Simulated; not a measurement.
ZnO: response to strain

Start from ZnO in the wurtzite structure (space group P6_3mc, No. 186).

```xyz
4
Lattice="3.2795 0.0000 0.0000 -1.6397 2.8401 0.0000 0.0000 0.0000 5.2937" Properties=species:S:1:pos:R:3 pbc="T T T"
Zn     0.0000     1.8934     0.0077
Zn     1.6397     0.9467     2.6546
O      0.0000     1.8934     2.0145
O      1.6397     0.9467     4.6613
```

Cartesian axes are those of the cell as printed.

Strains are applied to the cell and any free atomic positions relax.

Method: PBE, PAW, 420 eV (no spin-orbit coupling).

Candidates:
(a) uniaxial strain ε_zz = +1.80 %
(b) uniaxial strain ε_zz = +0.60 %
(c) uniaxial strain ε_zz = +3.00 %
(d) uniaxial strain ε_zz = +2.40 %

Notes on the quantities. energy relative to the base: free energy F.

Order them by energy relative to the base, highest first.

(c) uniaxial strain ε_zz = +3.00 % (+6.9 meV/atom), (d) uniaxial strain ε_zz = +2.40 % (+4.4 meV/atom), (a) uniaxial strain ε_zz = +1.80 % (+2.5 meV/atom), (b) uniaxial strain ε_zz = +0.60 % (+0.3 meV/atom)

Stability against distortions was not tested.
